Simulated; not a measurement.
Effect of uniaxial strain ε_yy = +0.69 % on SiS2

The parent structure is SiS$_{2}$ (space group I-42d, No. 122; a = 5.555 Å, c = 8.696 Å). Axes: x, y, z lie along a, b, c of the conventional cell.

The change: uniaxial strain ε_yy = +0.69 %, all other strain components held at zero; the atoms relax in the strained cell.

The values are results of r2SCAN, PAW, 500 eV (scalar-relativistic without spin-orbit coupling), not measurements. k-mesh 8×8×8 (Γ-centred); smearing 0.05 eV (Fermi–Dirac).

The volume per atom grows by 0.15 Å³ to 22.51 Å³ and the space group becomes I2_12_12_1 (No. 24) (base: I-42d (No. 122)). The shortest interatomic distance is still 2.138 Å and the energy is nearly the same. The pressure (mean of the normal stresses, compression positive) goes from zero to -0.20 GPa and the band gap goes up by 0.02 eV (3.54 eV → 3.56 eV). The gap character amounts to indirect, F₂ → Γ and the smallest direct gap rises by 0.03 eV to 3.73 eV. The electron mass changes from 0.38 mₑ along c, 0.61 mₑ across (at Γ) to 0.38 mₑ along z, 0.62 mₑ across (at Γ) and the hole mass comes out as 1.5 mₑ along y, 1.0 mₑ across (at S). The largest internal atomic displacement amounts to 0.011 Å and the stress (xx, yy, zz, yz, xz, xy; compression positive) is (0.01, -0.40, -0.20, 0.00, 0.00, 0.00) GPa.

Cost of the whole job for the changed cell (relaxation, final SCF and bands): roughly 4 core-minutes.

Masses are band curvatures over ±0.01 Å⁻¹ around the edge. Whether these cells are dynamically stable was not tested. k-point labels follow each cell's own Brillouin zone.
